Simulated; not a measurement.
BaF₂ (P6₃/mmc, No. 194, 6 atoms in the cell; start mp-8644; a measured phase of this formula has another space group)

Level of theory: r²SCAN+SOC (PAW).

Numerical settings: plane-wave cutoff 560 eV, 12×12×6 k mesh (along the axes of the cell as run), Fermi–Dirac smearing 0.01 eV, PAW data made under PBE.

Cell (relaxed with PBEsol):

```xyz
6
Lattice="4.3575 0.0000 0.0000 -2.1787 3.7737 0.0000 0.0000 0.0000 5.9955" Properties=species:S:1:pos:R:3 pbc="T T T"
Ba     0.0000     2.5158     1.4989
Ba     2.1787     1.2579     4.4966
F      0.0000     0.0000     2.9978
F      0.0000     0.0000     0.0000
F      2.1787     1.2579     1.4989
F      0.0000     2.5158     4.4966
```

```
Property                                                 Result
-------------------------------------------  ------------------
band gap                                     6.77 eV (indirect)
smallest direct gap on the k points sampled             6.97 eV
Γ–Γ gap                                                 7.30 eV
```

Note: cell and atoms aren't relaxed at this level (pressure 2.0 GPa).

Computed values are for the static lattice.

A start named mp-… is a Materials Project structure, which need not be a measured phase.
